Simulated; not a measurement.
The reference is PtGe (space group Pnma, No. 62; a = 5.7718 Å, b = 3.7130 Å, c = 6.1288 Å).

Method: r2SCAN, PAW, cutoff 500 eV, no spin-orbit coupling.

Before the change:

```
Property            Value
---------------  --------
Volume per atom  16.42 Å³
Band gap             zero
```

Now apply this change: every Pt is replaced by Ir; the structure is relaxed again.

Tabulated Pauling electronegativity and covalent radius: Pt 2.28, 1.36 Å; Ir 2.20, 1.41 Å.

**Question.** Predict the new volume per atom.

**Answer.** The volume per atom shrinks by 0.79 Å³ to 15.63 Å³.

**Question.** Estimate the effect on the band gap.

**Answer.** The band gap is still zero.

Stability against distortions was not tested. The final runs are not spin-polarised.
